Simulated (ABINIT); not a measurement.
# Several settings converged on Ca (Fm-3m, 1 atom in the cell)

```xyz
1
Lattice="0.0000 2.7984 2.7984 2.7984 0.0000 2.7984 2.7984 2.7984 0.0000" Properties=species:S:1:pos:R:3 pbc="T T T"
Ca     0.0000     0.0000     0.0000
```

Base method: PBEsol, norm-conserving pseudopotentials (PseudoDojo nc-sr-04 PBEsol standard) (plane waves; ABINIT).

Base settings: pseudos = [Ca.upf]; ecut = 34 Ha; occopt = 7; tsmear = 0.1 eV; ngkpt = 7 7 7; nshiftk = 1; shiftk = 0 0 0; potentials = PseudoDojo nc-sr-04 PBEsol standard; nband = 10; kptopt = 1.

The count of work is k-points × plane waves × bands × iterations; it is no time. Core times come from one kind of shared machine, to one figure; runs under 30 s give none. Load on the machine can outweigh the work: the 20 20 20 mesh took longer than 24 24 24 for less work, so these times don't show what a coarser mesh saves.

**The k-point mesh at a smearing width of 0.02 eV**

In this ladder: tsmear = 0.02 eV.

Only quantities that move along the ladder and can be compared are tabulated.

```tsv
ngkpt	free energy less the last step's (meV/atom)	pressure (GPa)	count of work / last	core time / last (rough)
4 4 4	-64.28	-1.16	0.019	–
5 5 5	4.61	-1.51	0.028	–
6 6 6	29.44	-1.45	0.039	–
8 8 8	0.87	-1.30	0.070	–
9 9 9	2.36	-1.17	0.085	–
11 11 11	0.11	-1.26	0.14	0.3
14 14 14	-0.29	-1.22	0.25	0.3
20 20 20	0.15	-1.23	0.62	2
24 24 24	0.00	-1.23	1.0	1
```

Coarsest ngkpt that holds the pressure within 0.05 GPa of the last step, with all finer ones: 11 11 11, at 0.14 of the last step's count of work; the step before is off by 0.07 GPa.

Coarsest ngkpt that holds the free energy within 5 meV/atom of the last step, with all finer ones: 8 8 8, at 0.070 of the last step's count of work; the step before is off by 29 meV/atom.

**The width of Fermi-Dirac smearing**

In this ladder: occopt = 3; ngkpt = 12 12 12.

Narrow widths need finer meshes than wide ones, so the last steps can hold mesh noise.

Only quantities that move along the ladder and can be compared are tabulated; pressure and forces are left out, as mesh noise rules them at narrow widths.

```tsv
tsmear	free energy less the last step's (meV/atom)
0.5 eV	-493.90
0.3 eV	-178.98
0.2 eV	-77.58
0.1 eV	-16.58
0.05 eV	0.00
```

Widest tsmear that holds the free energy within 5 meV/atom: not settled: the last two steps still differ by 17 meV/atom, over half the tolerance, so the ladder does not show it.

On the base run: the starting cell has typed, rounded lattice constants, without a prior relaxation at this level. Its lattice was rescaled by up to half a per cent.

Left out of this page: 2 runs of the series outside the window shown, repeating another row's setting, or not comparable; 1 run of the series failed or unconverged.
